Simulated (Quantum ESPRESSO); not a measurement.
Output of a Quantum ESPRESSO run (abridged):

```
     G-vector sticks info
     --------------------
     sticks:   dense  smooth     PW     G-vecs:    dense   smooth      PW
     Sum         683     553    175                69165    49447    8497

     bravais-lattice index     =            0
     lattice parameter (alat)  =       5.5597  a.u.
     unit-cell volume          =    1446.1042 (a.u.)^3
     number of atoms/cell      =           12
     number of atomic types    =            2
     number of electrons       =        36.00
     number of Kohn-Sham states=           22
     kinetic-energy cutoff     =      40.0000  Ry
     charge density cutoff     =     200.0000  Ry
     scf convergence threshold =      1.0E-10
     mixing beta               =       0.2000
     number of iterations used =            8  local-TF  mixing
     Exchange-correlation= REVPBE
                           (   1   4   4   4   0   0   0)

     crystal axes: (cart. coord. in units of alat)
               a(1) = (   1.000000   0.000000   0.000000 )
               a(2) = (   0.500000   1.392658   0.000000 )
               a(3) = (   0.000000   0.000000   6.042436 )

     reciprocal axes: (cart. coord. in units 2 pi/alat)
               b(1) = (  1.000000 -0.359026  0.000000 )
               b(2) = (  0.000000  0.718052  0.000000 )
               b(3) = (  0.000000  0.000000  0.165496 )

     ./al_pbe_v1.uspp.F.UPF
     Pseudo is Ultrasoft + core correction, Zval =  3.0
     Using radial grid of  893 points,  3 beta functions with:
     Q(r) pseudized with  8 coefficients,  rinner =    0.900   0.900   0.900
                                                       0.900   0.900

     ./b_pbe_v1.4.uspp.F.UPF
     Pseudo is Ultrasoft + core correction, Zval =  3.0
     Using radial grid of  781 points,  4 beta functions with:
     Q(r) pseudized with  8 coefficients,  rinner =    1.100   1.100   1.100

     atomic species   valence    mass     pseudopotential
     Al                3.00    26.98150     Al( 1.00)
     B                 3.00    10.81000     B ( 1.00)

     No symmetry found

   Cartesian axes

     site n.     atom                  positions (alat units)
         1        Al     tau(   1) = (   1.2002400   1.0578320   2.2741372  )
         2        Al     tau(   2) = (   0.7002400   0.5192941   2.9637241  )
         3        Al     tau(   3) = (   0.7002400   1.3734124   3.6533473  )
         4        Al     tau(   4) = (   1.2002400   0.8348745   4.3429343  )
         5        B      tau(   5) = (   0.7002400   0.8102858   1.6995015  )
         6        B      tau(   6) = (   0.7002400   0.4512600   2.1592161  )
         7        B      tau(   7) = (   0.2002400   0.2717465   2.3890885  )
         8        B      tau(   8) = (   0.7002400   1.3053783   2.8488031  )
         9        B      tau(   9) = (   1.2002400   1.1258661   3.0786754  )
        10        B      tau(  10) = (   1.2002400   0.7668404   3.5383900  )
        11        B      tau(  11) = (   0.7002400   0.5873269   3.7682684  )
        12        B      tau(  12) = (   0.7002400   0.2283011   4.2279830  )

     number of k points=    34  Marzari-Vanderbilt smearing, width (Ry)=  0.0073
                       cart. coord. in units 2pi/alat
        k(    1) = (   0.0000000   0.0000000   0.0000000), wk =   0.0312500
        k(    2) = (   0.0000000   0.0897565   0.0000000), wk =   0.0625000
        k(    3) = (   0.0000000   0.1795129   0.0000000), wk =   0.0625000
   [... 31 lines left out ...]

     Dense  grid:    69165 G-vectors     FFT dimensions: (  25,  40, 160)

     Smooth grid:    49447 G-vectors     FFT dimensions: (  24,  36, 135)

     Initial potential from superposition of free atoms

     starting charge      35.9879, renormalised to      36.0000

     negative rho (up, down):  8.556E-06 0.000E+00

     Self-consistent Calculation

     iteration #  1     ecut=    40.00 Ry     beta= 0.20
     Davidson diagonalization with overlap
     ethr =  1.00E-02,  avg # of iterations =  2.2

     negative rho (up, down):  1.999E-08 0.000E+00

     total energy              =     -78.10504347 Ry
     estimated scf accuracy    <       2.45513816 Ry

     iteration #  2     ecut=    40.00 Ry     beta= 0.20
     Davidson diagonalization with overlap
     ethr =  6.82E-03,  avg # of iterations =  1.0

     total energy              =     -77.38173376 Ry
     estimated scf accuracy    <       1.92574544 Ry

     iteration #  3     ecut=    40.00 Ry     beta= 0.20
     Davidson diagonalization with overlap
     ethr =  5.35E-03,  avg # of iterations =  2.0

     total energy              =     -77.69593041 Ry
     estimated scf accuracy    <       0.28023881 Ry

   [... 25 blocks of this kind left out ...]

     iteration # 29     ecut=    40.00 Ry     beta= 0.20
     Davidson diagonalization with overlap
     ethr =  3.44E-13,  avg # of iterations =  3.9

     negative rho (up, down):  1.676E-05 0.000E+00

     total energy              =     -77.69689379 Ry
     estimated scf accuracy    <          2.1E-10 Ry

     iteration # 30     ecut=    40.00 Ry     beta= 0.20
     Davidson diagonalization with overlap
     ethr =  3.44E-13,  avg # of iterations =  2.0

     negative rho (up, down):  1.665E-05 0.000E+00

     End of self-consistent calculation

          k = 0.0000 0.0000 0.0000 (  6197 PWs)   bands (ev):

   -12.4895 -10.9532  -8.8755  -6.7196  -5.0042  -4.2869  -3.8391  -3.2080
    -2.1307  -1.9209  -1.2043  -0.5537   0.1386   0.3259   0.7709   1.4980
     2.1618   2.6366   3.5767   4.9524   5.2157   5.5897

          k = 0.0000 0.0898 0.0000 (  6219 PWs)   bands (ev):

   -12.3768 -10.8526  -8.8290  -6.9537  -5.5800  -5.0797  -3.6157  -2.9288
    -2.0579  -1.5406  -0.9516  -0.6525   0.2838   0.3318   0.8532   1.5476
     2.2514   2.8080   3.6285   4.9304   5.2541   5.7951

   [... 32 blocks of this kind left out ...]

     the Fermi energy is     2.9311 ev

!    total energy              =     -77.69689379 Ry
     estimated scf accuracy    <          1.3E-11 Ry
     smearing contrib. (-TS)   =      -0.00013036 Ry
     internal energy E=F+TS    =     -77.69676343 Ry

     The total energy is F=E-TS. E is the sum of the following terms:
     one-electron contribution =    -554.35696435 Ry
     hartree contribution      =     289.26211552 Ry
     xc contribution           =     -41.25339422 Ry
     ewald contribution        =     228.65147962 Ry

     convergence has been achieved in  30 iterations

     negative rho (up, down):  1.665E-05 0.000E+00

     Forces acting on atoms (cartesian axes, Ry/au):

     atom    1 type  1   force =     0.00000247    0.00320202   -0.06005171
     atom    2 type  1   force =    -0.00000129   -0.00617104   -0.01242085
     atom    3 type  1   force =     0.00000437    0.01530471    0.01808493
     atom    4 type  1   force =     0.00001324   -0.00023086    0.00772020
     atom    5 type  2   force =    -0.00003025   -0.02047200    0.05879049
     atom    6 type  2   force =    -0.00005795    0.02356654   -0.03489812
     atom    7 type  2   force =     0.00008496   -0.00269755   -0.00112171
     atom    8 type  2   force =     0.00017213    0.01694746    0.01500652
     atom    9 type  2   force =     0.00007681   -0.00183927    0.00830792
     atom   10 type  2   force =    -0.00010096    0.00238675   -0.01861823
     atom   11 type  2   force =    -0.00014936   -0.01388126   -0.00900485
     atom   12 type  2   force =    -0.00001419   -0.01611550    0.02820542

     Total force =     0.111145     Total SCF correction =     0.000007

     negative rho (up, down):  1.665E-05 0.000E+00
          total   stress  (Ry/bohr**3)                   (kbar)     P=       11.54
   0.00018428   0.00000003  -0.00000002           27.11        0.00       -0.00
   0.00000003  -0.00008253  -0.00006083            0.00      -12.14       -8.95
  -0.00000002  -0.00006083   0.00013352           -0.00       -8.95       19.64

   JOB DONE.
```

### Question
Reconstruct the input of this run.

### Answer
Other spellings and defaults could give the same log, and not every line can be read from it. The input that was run (DFT, revPBE, plane waves, GBRV 1.5 ultrasoft (PBE) pseudopotentials):

```fortran
&CONTROL
   calculation = 'scf'
   prefix = 'scf'
   outdir = './tmp'
   pseudo_dir = './'
   tprnfor = .true.
   tstress = .true.
/
&SYSTEM
   ibrav = 0
   celldm(1) = 5.5596536271
   nat = 12
   ntyp = 2
   ecutwfc = 40
   ecutrho = 200
   occupations = 'smearing'
   smearing = 'cold'
   degauss = 0.0073499
   input_dft = 'revpbe'
/
&ELECTRONS
   conv_thr = 1.0d-10
   mixing_beta = 0.2
   mixing_mode = 'local-TF'
/
ATOMIC_SPECIES
Al    26.9815  al_pbe_v1.uspp.F.UPF
B     10.8100  b_pbe_v1.4.uspp.F.UPF
ATOMIC_POSITIONS {crystal}
Al    0.8204510000    0.7595780000    0.3763610000
Al    0.5138000000    0.3728800000    0.4904850000
Al    0.2071495000    0.9861810000    0.6046150000
Al    0.9004985000    0.5994830000    0.7187390000
B     0.4093265000    0.5818270000    0.2812610000
B     0.5382260000    0.3240280000    0.3573420000
B     0.1026760000    0.1951280000    0.3953850000
B     0.2315755000    0.9373290000    0.4714660000
B     0.7960250000    0.8084300000    0.5095090000
B     0.9249245000    0.5506310000    0.5855900000
B     0.4893745000    0.4217310000    0.6236340000
B     0.6182740000    0.1639320000    0.6997150000
K_POINTS {automatic}
8 8 1  0 0 0
CELL_PARAMETERS {alat}
   1.0000000000     0.0000000000     0.0000000000
   0.5000000000     1.3926575487     0.0000000000
   0.0000000000     0.0000000000     6.0424358320
```

The starting cell comes from a database of computed structures (which also holds hypothetical and non-ambient phases and stackings), without a prior relaxation at this level. The slab is cut from that crystal, and its faces are unrelaxed. Its lattice was rescaled in the plane by a random factor within 2.5 % of one. Spin polarisation is off, though cut faces can carry moments; the slab shows no gap. The two faces of this cut differ, and no dipole correction was used. Forces in this geometry exceed 1 eV/Å.
